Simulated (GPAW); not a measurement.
Several settings converged on AlN (R3m, 2 atoms in the cell)

```yaml
crystal:
  lattice:
    - [0.00000, 2.20095, 2.20095]
    - [2.20095, 0.00000, 2.20095]
    - [2.20095, 2.20095, 0.00000]
  atoms:
    - { symbol: Al, position: [0.00656, 0.00656, 0.00656] }
    - { symbol: N, position: [0.25000, 0.25000, 0.25000] }
```

Base method: PBEsol, GPAW PAW datasets PBEsol (made by gpaw-setup) (plane waves; GPAW).

Base settings: mode = pw; ecut = 950 eV; xc = PBEsol; kpts = 5 5 5; mesh shift (steps) = 0 0 0; occupations.name = fermi-dirac; occupations.width = 0.05 eV; nbands = -8; convergence.density = 1e-05 e/electron; convergence.energy = 1e-05 eV/electron.

The count of work is k-points × plane waves × bands × iterations; it is no time. Core times come from one kind of shared machine, to one figure; runs under 30 s give none.

**Shifted k-point meshes**

In this ladder: kpts_shift = 0.5 0.5 0.5.

Only quantities that move along the ladder and can be compared are tabulated.

| kpts | free energy less the last step's (meV/atom) | largest difference of a force vector from the last step's (eV/Å) | count of work / last | core time / last (rough) |
|---|---|---|---|---|
| 2 2 2 | 37.12 | 0.494 | 0.0026 | – |
| 4 4 4 | 0.89 | 0.034 | 0.014 | – |
| 6 6 6 | 0.07 | 0.003 | 0.041 | – |
| 8 8 8 | 0.01 | 0.000 | 0.078 | 0.10 |
| 10 10 10 | 0.00 | 0.000 | 0.17 | 0.2 |
| 12 12 12 | 0.00 | 0.000 | 0.25 | 0.3 |
| 15 15 15 | 0.00 | 0.000 | 0.45 | 0.5 |
| 18 18 18 | 0.00 | 0.000 | 0.83 | 0.6 |
| 20 20 20 | 0.00 | 0.000 | 1.0 | 1 |

Coarsest kpts that holds the forces within 0.02 eV/Å of the last step, with all finer ones: 6 6 6, at 0.041 of the last step's count of work; the step before is off by 0.034 eV/Å.

Coarsest kpts that holds the free energy within 2 meV/atom of the last step, with all finer ones: 4 4 4, at 0.014 of the last step's count of work; the step before is off by 37 meV/atom.

**The width of Fermi-Dirac smearing**

The mesh stays at the base's, so the ladder's end is converged at best in this setting alone.

Only quantities that move along the ladder and can be compared are tabulated.

| occupations.width | free energy less the last step's (meV/atom) | largest difference of a force vector from the last step's (eV/Å) |
|---|---|---|
| 1 eV | -98.39 | 0.020 |
| 0.5 eV | -3.93 | 0.002 |
| 0.2 eV | 0.00 | 0.000 |
| 0.1 eV | 0.00 | 0.000 |
| 0.02 eV | 0.00 | 0.000 |

Widest occupations.width that holds the free energy within 5 meV/atom of the last step, with all finer ones: 0.5 eV; the step before is off by 98 meV/atom.

Widest occupations.width that holds the forces within 0.005 eV/Å of the last step, with all finer ones: 0.5 eV; the step before is off by 0.020 eV/Å.

On the base run: the starting cell has typed, rounded lattice constants, without a prior relaxation at this level. Its lattice was rescaled by up to half a per cent. One atom was moved a little off its site on purpose.
